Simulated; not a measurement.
Consider the surface energy of the clean, relaxed CdTe(110) slab, the mean of its two faces. Reaction: 8 CdTe (zinc blende) → cell A.

Cell A: a slab of CdTe (zinc blende, F-43m) cut along (110), 16 atoms, rectangular cell of 6.62 × 4.68 Å (31.0 Å²), symmetry Pmn2₁ within 0.02 Å, 16.8 Å thick under 16 Å of vacuum, in-plane vectors held at the crystal's; planes from bottom to top: Te | Cd | CdTe × 6 | Cd | Te; no atoms added or foreign; on each face the outermost Cd has relaxed inward of the Te and is bound to 3 Te at 2.80 Å; spin state with PBE: run without spin, k-point mesh 5×7×1.
```
CELL_PARAMETERS angstrom
      6.61977     0.00000     0.00000
      0.00000     4.68088     0.00000
      0.00000     0.00000    32.38309
ATOMIC_POSITIONS crystal
  Cd 0.98365 0.00000 0.31518
  Cd 0.98970 0.00000 0.46252
  Cd 0.55973 0.50000 0.26537
  Cd 0.49070 0.50000 0.39338
  Cd 0.99070 0.00000 0.60662
  Cd 0.05973 0.00000 0.73463
  Cd 0.48970 0.50000 0.53748
  Cd 0.48365 0.50000 0.68482
  Te 0.75912 0.00000 0.24058
  Te 0.74184 0.00000 0.39013
  Te 0.23957 0.50000 0.46494
  Te 0.23571 0.50000 0.32122
  Te 0.73957 0.00000 0.53506
  Te 0.73571 0.00000 0.67878
  Te 0.25912 0.50000 0.75942
  Te 0.24184 0.50000 0.60987
```

Reference: CdTe (zinc blende, F-43m), 2 atoms in the cell, the relaxed perfect crystal repeated, atoms not moved again, k-point mesh 5×7×13 on the run's own vectors.

Plane-wave PAW calculations with the program, its PAW set soft_1, cutoff 420 eV. The structures are at rest with PBE, within the held lattices; other levels are single points on them. HSE06 runs on coarser k-point meshes, mended by the PBE difference between the two meshes. Neutral cells; Fermi-Dirac smearing of at most 0.05 eV in the solids, energies taken to zero width. The lattices are those relaxed with PBE, so at other levels the solids can be strained, which adds to the spread. A dispersion term (D3(BJ), or D4 for r2SCAN) was computed beside these levels and is taken off wherever the name lacks it. Space groups of crystals are read within 0.01 Å. No zero-point or thermal terms. No structure search was made; lower ones may exist. The runs are scalar-relativistic, without spin-orbit coupling. No correction for cell size. Cell A has symmetry Pmn2₁ within 0.02 Å and got no random move, so less symmetric positions, which may lie lower, weren't tried.

Problem. Predict the value from PBE.

Solution. 0.20 J/m², for 8 CdTe (zinc blende) → cell A.

Problem. List the value at the remaining levels and say how far they part.

Solution. 
```json
[
 {"Method": "HSE06", "value (J/m²)": "0.24", "less PBE": "0.04"}
]
```

The two levels part by 0.04 J/m², with HSE06 above PBE.
